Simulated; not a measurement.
The reference is HgSe in the zinc blende structure (space group F-43m, No. 216; a = 6.133 Å).

Perturbation: Cd takes the place of Hg on all its sites, then cell and atoms are relaxed.

Levels (PAW): PBEsol (420 eV, scalar-relativistic without spin-orbit coupling); r2SCAN (500 eV, no spin-orbit coupling); HSE06 (420 eV, no SOC).

One geometry, relaxed with PBEsol, under each level:

Notes on the quantities. hole mass: degenerate bands, along [100].

```json
[
 {"level": "PBEsol", "band gap": "0.48 eV", "lowest conduction level above the VBM at special points": "Γ 0.48 eV; L 2.29 eV; X 3.01 eV; U 3.61 eV", "electron mass": "0.049 mₑ (at Γ)", "hole mass": "0.050, 0.66, 0.66 mₑ (at Γ)", "pressure": "0.0 kbar"},
 {"level": "r2SCAN", "band gap": "1.10 eV", "lowest conduction level above the VBM at special points": "Γ 1.10 eV; L 2.88 eV; X 3.47 eV; U 4.11 eV", "electron mass": "0.096 mₑ (at Γ)", "hole mass": "0.10, 0.67, 0.67 mₑ (at Γ)", "pressure": "13.9 kbar"},
 {"level": "HSE06", "band gap": "1.55 eV", "lowest conduction level above the VBM at special points": "Γ 1.55 eV; L 3.38 eV; X 3.95 eV", "electron mass": "–", "hole mass": "–", "pressure": "–"}
]
```

Single points use the geometry relaxed with PBEsol. Their cutoffs differ, which shifts pressures a little. Masses are band curvatures over ±0.01 Å⁻¹ around the edge. Whether these cells are dynamically stable was not tested. The final runs are not spin-polarised.
